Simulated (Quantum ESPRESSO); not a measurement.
# Input and output of a self-consistent single point for the (111) slab of Li2O (cut from a parent of space group no. 225; 6 atoms in the cell) (Quantum ESPRESSO)

Method: LDA (PW92), PseudoDojo standard norm-conserving (LDA) pseudopotentials (plane waves; Quantum ESPRESSO).

The input file:

```fortran
&control
    calculation = 'scf',
    prefix = 'Li2O',
    outdir = './tmp',
    pseudo_dir = './',
    tprnfor = .true.,
    tstress = .true.,
/
&system
    ibrav = 4,
    celldm(1) = 6.1425531959,
    celldm(3) = 5.531770066853,
    nat = 6,
    ntyp = 2,
    ecutwfc = 85,
    occupations = 'smearing',
    smearing = 'fd',
    degauss = 0.00147,
/
&electrons
    conv_thr = 1.0d-10,
    mixing_beta = 0.2,
    mixing_mode = 'local-TF',
/
ATOMIC_SPECIES
Li     6.9400  Li.upf
O     15.9990  O.upf
ATOMIC_POSITIONS bohr
Li    3.0712765979    1.7732023706   13.2280994079
Li    0.0000000000    0.0000000000   15.7357297911
Li    6.1425531959    3.5464047412   18.2434621119
Li    3.0712765979    1.7732023706   20.7510924952
O     6.1425531959    3.5464047412   14.4819315891
O     6.1425531959    0.0000000000   19.4972603140
K_POINTS automatic
4 4 1  0 0 0
```

Output, abridged:

```
     G-vector sticks info
     --------------------
     sticks:   dense  smooth     PW     G-vecs:    dense   smooth      PW
     Sum         877     877    253               117343   117343   17819

     bravais-lattice index     =            4
     lattice parameter (alat)  =       6.1426  a.u.
     unit-cell volume          =    1110.3030 (a.u.)^3
     number of atoms/cell      =            6
     number of atomic types    =            2
     number of electrons       =        24.00
     number of Kohn-Sham states=           16
     kinetic-energy cutoff     =      85.0000  Ry
     charge density cutoff     =     340.0000  Ry
     scf convergence threshold =      1.0E-10
     mixing beta               =       0.2000
     number of iterations used =            8  local-TF  mixing
     Exchange-correlation= SLA  PW   NOGX NOGC
                           (   1   4   0   0   0   0   0)

     crystal axes: (cart. coord. in units of alat)
               a(1) = (   1.000000   0.000000   0.000000 )
               a(2) = (  -0.500000   0.866025   0.000000 )
               a(3) = (   0.000000   0.000000   5.531770 )

     reciprocal axes: (cart. coord. in units 2 pi/alat)
               b(1) = (  1.000000  0.577350 -0.000000 )
               b(2) = (  0.000000  1.154701  0.000000 )
               b(3) = (  0.000000 -0.000000  0.180774 )

     ./Li.upf
     Pseudo is Norm-conserving, Zval =  3.0
     Using radial grid of 1944 points,  4 beta functions with:

     ./O.upf
     Pseudo is Norm-conserving + core correction, Zval =  6.0
     Using radial grid of  926 points,  5 beta functions with:

     atomic species   valence    mass     pseudopotential
     Li                3.00     6.94000     Li( 1.00)
     O                 6.00    15.99900     O ( 1.00)

     12 Sym. Ops., with inversion, found ( 6 have fractional translation)

   Cartesian axes

     site n.     atom                  positions (alat units)
         1        Li     tau(   1) = (   0.5000000   0.2886751   2.1535181  )
         2        Li     tau(   2) = (   0.0000000   0.0000000   2.5617572  )
         3        Li     tau(   3) = (   1.0000000   0.5773503   2.9700129  )
         4        Li     tau(   4) = (   0.5000000   0.2886751   3.3782520  )
         5        O      tau(   5) = (   1.0000000   0.5773503   2.3576404  )
         6        O      tau(   6) = (   1.0000000   0.0000000   3.1741297  )

     number of k points=     4  Fermi-Dirac smearing, width (Ry)=  0.0015
                       cart. coord. in units 2pi/alat
        k(    1) = (   0.0000000   0.0000000   0.0000000), wk =   0.1250000
        k(    2) = (   0.0000000   0.2886751   0.0000000), wk =   0.7500000
        k(    3) = (   0.0000000  -0.5773503   0.0000000), wk =   0.3750000
        k(    4) = (   0.2500000   0.4330127   0.0000000), wk =   0.7500000

     Dense  grid:   117343 G-vectors     FFT dimensions: (  45,  45, 200)

     Initial potential from superposition of free atoms

     starting charge      23.9814, renormalised to      24.0000

     negative rho (up, down):  7.366E-06 0.000E+00

     Self-consistent Calculation

     iteration #  1     ecut=    85.00 Ry     beta= 0.20
     Davidson diagonalization with overlap
     ethr =  1.00E-02,  avg # of iterations =  5.0

     total energy              =    -123.76198233 Ry
     estimated scf accuracy    <       1.41701483 Ry

     iteration #  2     ecut=    85.00 Ry     beta= 0.20
     Davidson diagonalization with overlap
     ethr =  5.90E-03,  avg # of iterations =  1.0

     total energy              =    -123.49519723 Ry
     estimated scf accuracy    <       0.90863022 Ry

     iteration #  3     ecut=    85.00 Ry     beta= 0.20
     Davidson diagonalization with overlap
     ethr =  3.79E-03,  avg # of iterations =  2.0

     total energy              =    -123.50763729 Ry
     estimated scf accuracy    <       0.30692245 Ry

   [... 23 blocks of this kind left out ...]

     iteration # 27     ecut=    85.00 Ry     beta= 0.20
     Davidson diagonalization with overlap
     ethr =  5.17E-13,  avg # of iterations =  3.0

     total energy              =    -123.43821096 Ry
     estimated scf accuracy    <          2.4E-10 Ry

     iteration # 28     ecut=    85.00 Ry     beta= 0.20
     Davidson diagonalization with overlap
     ethr =  5.17E-13,  avg # of iterations =  2.0

     End of self-consistent calculation

          k = 0.0000 0.0000 0.0000 ( 14577 PWs)   bands (ev):

   -44.4361 -44.4314 -43.7321 -43.5444 -16.9450 -16.8302  -4.1203  -2.8154
    -2.3037  -2.3037  -2.0655  -2.0655   0.7094   0.9944   2.1750   3.2643

          k = 0.0000 0.2887 0.0000 ( 14654 PWs)   bands (ev):

   -44.4245 -44.4222 -43.7084 -43.5675 -16.8626 -16.7792  -3.8818  -3.3571
    -3.0333  -2.7784  -2.5555  -2.3727   1.8316   1.9031   3.3489   4.2303

   [... 2 blocks of this kind left out ...]

     the Fermi energy is    -0.4522 ev

!    total energy              =    -123.43821096 Ry
     estimated scf accuracy    <          2.8E-11 Ry
     smearing contrib. (-TS)   =       0.00000000 Ry
     internal energy E=F+TS    =    -123.43821096 Ry

     The total energy is F=E-TS. E is the sum of the following terms:
     one-electron contribution =    -703.67630558 Ry
     hartree contribution      =     352.89011808 Ry
     xc contribution           =     -29.52294292 Ry
     ewald contribution        =     256.87091947 Ry

     convergence has been achieved in  28 iterations

     Forces acting on atoms (cartesian axes, Ry/au):

     atom    1 type  1   force =     0.00000000    0.00000000    0.01370668
     atom    2 type  1   force =     0.00000000   -0.00000000   -0.00026434
     atom    3 type  1   force =     0.00000000    0.00000000    0.00026434
     atom    4 type  1   force =    -0.00000000   -0.00000000   -0.01370668
     atom    5 type  2   force =     0.00000000    0.00000000   -0.00231729
     atom    6 type  2   force =     0.00000000   -0.00000000    0.00231729

     Total force =     0.019663     Total SCF correction =     0.000001

          total   stress  (Ry/bohr**3)                   (kbar)     P=      -28.23
  -0.00024670   0.00000000   0.00000000          -36.29        0.00        0.00
   0.00000000  -0.00024670  -0.00000000            0.00      -36.29       -0.00
   0.00000000  -0.00000000  -0.00008227            0.00       -0.00      -12.10

   JOB DONE.
```

The run converged in 28 iterations.

The starting cell has typed, rounded lattice constants, without a prior relaxation at this level. The slab is cut from that crystal, and its faces are unrelaxed. Its lattice was rescaled by up to half a per cent. Spin polarisation is off, though cut faces can carry moments; a gap of a slab can lie between surface states.

Cost on one core of a shared machine: roughly 80 s.
